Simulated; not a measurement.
## (GaN)5/(ZnO)1 wurtzite (0001) superlattice on GaN

A (0001) superlattice of 5 layers of GaN and 1 of ZnO (both set up in the wurtzite type), in-plane lattice that of GaN; the cell holds Ga5N5Zn1O1. On relaxing, Zn moves towards N and away from O, which stretches the Zn–O bond along the normal far beyond its length in wurtzite ZnO.

All values below come from PBE (plane waves to 420 eV, PAW). Scalar-relativistic, without spin–orbit coupling; PBE gaps are too small against experiment. Its k-point mesh 9×9×2, Fermi–Dirac width 0.01 eV.

* **period**: 16.20 Å
* **in-plane lattice vector**: 3.218 Å
* **strain of bulk ZnO held on this lattice, in plane and along the normal**: -1.87 %, then +1.69 %
* **PBE gap of the superlattice over the mesh and listed points off it**: closed (a metal in PBE); this mesh is too coarse near Γ to give the size of the band overlap

```yaml
crystal:
  lattice:
    - [3.21814, 0.00000, 0.00000]
    - [-1.60907, 2.78699, 0.00000]
    - [0.00000, 0.00000, 16.20202]
  atoms:
    - { symbol: Ga, position: [0.33333, 0.66667, 0.00958] }
    - { symbol: N, position: [0.33333, 0.66667, 0.12950] }
    - { symbol: Ga, position: [0.66667, 0.33333, 0.17256] }
    - { symbol: N, position: [0.66667, 0.33333, 0.29217] }
    - { symbol: Ga, position: [0.33333, 0.66667, 0.33497] }
    - { symbol: N, position: [0.33333, 0.66667, 0.45462] }
    - { symbol: Ga, position: [0.66667, 0.33333, 0.49733] }
    - { symbol: N, position: [0.66667, 0.33333, 0.61705] }
    - { symbol: Ga, position: [0.33333, 0.66667, 0.66037] }
    - { symbol: N, position: [0.33333, 0.66667, 0.78111] }
    - { symbol: Zn, position: [0.66667, 0.33333, 0.80664] }
    - { symbol: O, position: [0.66667, 0.33333, 0.97368] }
```
